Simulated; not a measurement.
Density of states of the (111) slab of Na (cut from a parent of space group no. 229; 6 atoms in the cell).

```
CELL_PARAMETERS angstrom
      5.95108     0.00000     0.00000
      2.97554     5.15379     0.00000
      0.00000     0.00000    22.07380
ATOMIC_POSITIONS crystal
  Na 0.98016 0.64234 0.41709
  Na 0.65777 0.29090 0.36345
  Na 0.64743 0.30842 0.52745
  Na 0.31356 0.96967 0.47375
  Na 0.32238 0.96144 0.63795
  Na 0.97870 0.62723 0.58031
```

Computed with PBE, PAW files (plane waves).

SCF settings: basis.ecutwfc = 420 eV; kpoints.mp_grid.grid = 4 4 1; hamiltonian.xc = pbe; hamiltonian.pseudopotentials = {kind: paw} (the program's default PAW files); scf.occupations.method = gaussian; scf.occupations.width = 0.05 eV. Keys of the DOS step: output.dos.nscf_kmesh.grid = 6 6 1; output.dos.method = {smearing: {sigma: 0.1}} eV.

The starting cell comes from a database of computed structures (which also holds hypothetical and non-ambient phases and stackings), without a prior relaxation at this level. The slab is cut from that crystal, and its faces are unrelaxed. Its atoms were displaced at random.

Total DOS (both spins), as means of the tabulated values in each energy bin; the zero is the program's Fermi level or highest filled level, and the curve is cut to this window:

(E (eV), states/eV/cell): (-7.80, 0.00); (-7.40, 0.00); (-7.00, 0.00); (-6.60, 0.00); (-6.20, 0.00); (-5.80, 0.00); (-5.40, 0.00); (-5.00, 0.00); (-4.60, 0.00); (-4.20, 0.00); (-3.80, 0.00); (-3.40, 0.00); (-3.00, 0.42); (-2.60, 1.24); (-2.20, 0.98); (-1.80, 2.34); (-1.40, 2.10); (-1.00, 3.12); (-0.60, 2.35); (-0.20, 2.66); (0.20, 6.22); (0.60, 2.62); (1.00, 4.68)

The 6 × 6 × 1 mesh is coarse for a metal at a smearing of 0.1 eV, so the sharp rises and dips from bin to bin, and the height at zero, are not converged. The onset of the occupied band near -3 eV and the lack of a gap at zero are the features to read from this curve.

Keys are those of the program.
